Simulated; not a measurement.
A structure of fcc Al (0 0 1) on zinc-blende ZnS (0 0 1) (film strained to the substrate, started from cuts of the bulks and a machine-learned relaxation; slabs S5Zn6 and Al12, which can lie off the formulas) off equilibrium:

```xyz
23
Lattice="3.8492 0.0000 0.0006 0.0000 3.8492 0.0002 -1.5992 0.3223 29.1933" Properties=species:S:1:pos:R:3 pbc="T T T"
S      0.0003     1.9175     2.6441
S      0.0013     1.9274     8.1247
S      1.9254     3.8481     5.3685
S      0.0017     1.9046    13.6167
S      1.9276     3.8554    10.8807
Zn     0.0010     3.8456     4.0140
Zn     1.9251     1.8409     1.2459
Zn     0.0029     3.8536     9.4939
Zn     1.9258     1.9248     6.7612
Zn    -0.0337     3.7151    15.0750
Zn     1.9271     1.9322    12.2467
Al     2.2555     0.6568    19.4177
Al     0.3263     2.5891    19.4174
Al     0.3442     0.6966    17.3883
Al     2.2485     2.6074    17.1442
Al     2.2493     0.6458    23.8339
Al     0.3247     2.5700    23.7736
Al     0.3253     0.6455    21.6369
Al     2.2497     2.5703    21.5751
Al     2.2496     0.6680    28.2638
Al     0.3250     2.6079    28.0034
Al     0.3249     0.6592    25.9944
Al     2.2496     2.5766    25.9897
```

Computed with PBE (plane waves to 420 eV, PAW). Scalar-relativistic, without spin–orbit coupling; the runs are not spin-polarised. Its k-point mesh 8×8×1, Fermi–Dirac width 0.05 eV.

Task: What forces act on the atoms (eV/Å, in the order given), and what is the pressure?

Result: 
```
atom      Fx      Fy      Fz
----  ------  ------  ------
S1     0.001  -0.040   0.010
S2     0.000   0.004  -0.016
S3     0.002  -0.005   0.143
S4    -0.003  -0.340   0.059
S5    -0.005   0.000  -0.133
Zn6   -0.001  -0.001   0.064
Zn7    0.004  -0.058  -0.046
Zn8    0.001  -0.006   0.118
Zn9    0.001  -0.002  -0.087
Zn10  -0.030   0.091  -0.171
Zn11   0.001   0.002  -0.002
Al12   0.006  -0.023   0.042
Al13  -0.001   0.042   0.030
Al14  -0.006   0.064   0.201
Al15   0.022   0.142   0.077
Al16   0.003   0.019  -0.199
Al17  -0.001   0.011  -0.016
Al18   0.006   0.015   0.047
Al19   0.003   0.001   0.151
Al20  -0.005   0.098  -0.063
Al21   0.006  -0.029  -0.084
Al22  -0.001   0.029  -0.047
Al23  -0.003  -0.016  -0.076
```

Pressure: 0.76 GPa.
